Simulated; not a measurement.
Structure of amorphous gallium oxide (Ga₂₄O₃₅) (periodic cell):

```
CELL_PARAMETERS angstrom
      9.42488    -0.19952    -0.17582
     -0.19952     8.61040    -0.19691
     -0.17582    -0.19691     9.33981
ATOMIC_POSITIONS crystal
  Ga 0.35804 0.34195 0.17621
  Ga 0.32252 0.85725 0.81316
  Ga 0.12991 0.48703 0.72642
  Ga 0.51175 0.68587 0.04275
  Ga 0.14334 0.09292 0.64719
  Ga 0.38173 0.37613 0.54074
  Ga 0.78494 0.62153 0.24565
  Ga 0.13016 0.74044 0.53405
  Ga 0.66503 0.52334 0.55873
  Ga 0.85290 0.26470 0.73449
  Ga 0.84656 0.99945 0.97469
  Ga 0.08532 0.34745 0.38580
  Ga 0.67596 0.91887 0.28762
  Ga 0.53512 0.11733 0.67096
  Ga 0.31571 0.02801 0.37150
  Ga 0.17043 0.09002 0.03022
  Ga 0.98707 0.38546 0.04080
  Ga 0.96619 0.00354 0.29714
  Ga 0.74100 0.28348 0.27802
  Ga 0.82211 0.88663 0.64889
  Ga 0.46425 0.41247 0.87247
  Ga 0.47948 0.79024 0.51254
  Ga 0.81542 0.60466 0.87841
  Ga 0.51309 0.08335 0.04499
  O  0.60531 0.71226 0.21942
  O  0.31397 0.40558 0.73167
  O  0.17253 0.30398 0.06036
  O  0.03591 0.26838 0.65806
  O  0.79111 0.46738 0.70845
  O  0.19970 0.02648 0.83770
  O  0.51565 0.96569 0.39423
  O  0.74395 0.47413 0.38032
  O  0.07596 0.52582 0.51955
  O  0.86624 0.81339 0.30840
  O  0.74147 0.08263 0.68120
  O  0.01371 0.91400 0.58329
  O  0.01506 0.51585 0.88174
  O  0.88222 0.21156 0.92923
  O  0.33326 0.09395 0.16569
  O  0.84192 0.82428 0.84358
  O  0.46893 0.90721 0.68965
  O  0.94486 0.33400 0.23653
  O  0.47277 0.57746 0.52883
  O  0.60019 0.58796 0.88424
  O  0.20729 0.70444 0.72013
  O  0.32500 0.13809 0.56394
  O  0.56348 0.26638 0.17572
  O  0.28462 0.38268 0.35696
  O  0.79530 0.09770 0.35317
  O  0.69611 0.75222 0.54687
  O  0.11761 0.11806 0.38217
  O  0.01002 0.98445 0.09831
  O  0.83889 0.54173 0.07127
  O  0.41860 0.86346 0.99058
  O  0.50903 0.19836 0.87042
  O  0.68448 0.98432 0.08530
  O  0.56509 0.30445 0.57310
  O  0.27452 0.81893 0.42482
  O  0.39490 0.50031 0.04676
```

Calculation: PBE, scalar-relativistic without spin-orbit coupling (plane waves to 420 eV, PAW). Neutral PBE cell, which sets geometry, pressure and energy: sampling: a 2×2×2 Γ-centred mesh; Fermi-Dirac width 0.02 eV; no spin polarisation. The usual formal charges leave 2 electrons over, so the level spacing at the Fermi energy parts defect or band states and needn't be the band gap.

Preparation: random packing, a CHGNet melt and quench, and a DFT relaxation. O atoms were pushed apart under 1.9 Å during the dynamics, to hinder bonds among them. The hot cell started wider than the set density and was brought back towards it in steps. It is the lowest in DFT energy of 2 quenches. It is a model cell: composition and starting density were chosen by hand, and all elements were melted together. No dispersion term was used. Its density started from a set value of 4.74 and ended at 4.90 g/cm³. The quench (nominally 88 K/ps over its main leg) was far faster than any real one, so the model tends to hold more defects than a real film. One small periodic cell is one sample of the glass; other quenches scatter about these values. Volume and shape were free in the relaxation.

Q: Give the pressure, the energy against reference phases and the spacing of the highest filled and lowest empty levels.

A: 
```yaml
Pressure on a 2×2×2 Γ-centred mesh: 0.15 GPa
Largest force and stress component on that mesh (the relaxation ran on the zone centre alone): 0.14 eV/Å and 0.2 GPa
Energy relative to beta Ga2O3 + alpha gallium (lowest mix at this level among the phases computed, not always the ambient ones): 0.120 eV/atom
Level spacing at the Fermi energy on a 2×2×2 Γ-centred mesh (PBE): within the smearing (under twice its width)
```

Q: At PBE and the zone centre, how localised are the states just below and above the Fermi level (participation number: the atoms over which a state spreads)?

A: The highest filled state is spread over 54.8 atoms' worth, largest on Ga12, with weights by element (charge in smoothed Voronoi cells) O 0.51, Ga 0.49. The lowest empty state is spread over 31.3 atoms' worth, largest on Ga24, with weights by element (charge in smoothed Voronoi cells) O 0.57, Ga 0.43.

The spare electrons fill defect levels or the bottom of the conduction band, and on the 2×2×2 mesh the levels at the Fermi energy are partly filled. At the zone centre alone each level is either full or empty, and the two states above lie 2.55 eV apart.

Bonds are counted up to Ga-Ga 2.68 Å, Ga-O 2.30 Å, O-O 1.58 Å. Two cations that share two anions don't count as bonded, nor two that share one unless they lie closer than Ga-Ga 2.61 Å.
